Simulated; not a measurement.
# WS2: response to strain

Base system: WS2 in the 2H-MoS2 type structure (space group P6_3/mmc, No. 194; a = 3.154 Å, c = 12.141 Å; layered, stacked along the Cartesian z axis). Axes: x lies along a and z along c of the hexagonal cell.

Strains are applied to the cell and any free atomic positions relax; under biaxial strain the out-of-plane vector relaxes too.

Level of theory: PBE-D3(BJ)/PAW, scalar-relativistic without spin-orbit coupling, earlier PAW set.

Notes on the quantities. energy relative to the base: free energy F; electron mass: principal values.

```tsv
variant	smallest direct gap	energy relative to the base	band gap	electron mass
base	1.83 eV	0 meV/atom	0.88 eV	0.45, 0.51, 0.53 mₑ (off the special points)
biaxial strain −4.70 %, plane normal [001], relaxed out of plane	1.98 eV	–	1.01 eV	0.34, 0.39, 0.40 mₑ (off the special points)
isotropic strain −1.49 %	2.02 eV	+9.1 meV/atom	0.79 eV	0.38, 0.48, 0.49 mₑ (off the special points)
uniaxial strain ε_xx = −1.36 %	1.92 eV	+2.6 meV/atom	0.88 eV	0.44, 0.50, 0.53 mₑ (off the special points)
uniaxial strain ε_zz = +0.53 %	1.84 eV	+0.1 meV/atom	0.91 eV	0.46, 0.51, 0.54 mₑ (off the special points)
tensor shear ε_xz = +1.96 %	1.83 eV	+1.7 meV/atom	0.88 eV	0.45, 0.54, 0.55 mₑ (off the special points)
tensor shear ε_yz = +0.32 %	1.83 eV	0.0 meV/atom	0.89 eV	0.45, 0.54, 0.55 mₑ (off the special points)
tensor shear ε_xz = −0.29 %	1.83 eV	0.0 meV/atom	0.89 eV	0.45, 0.54, 0.55 mₑ (off the special points)
```

With W present, leaving out spin-orbit coupling can change the band edges. Effective masses come from finite differences of ±0.01 Å⁻¹ around the lowest sampled k-point of the conduction band, which is not the same in every cell. Small differences in mass and gap, such as those between the base and the slightly sheared cells, therefore reflect the k-point sampling and not the strain. Stability against distortions was not tested. k-point labels follow each cell's own Brillouin zone.
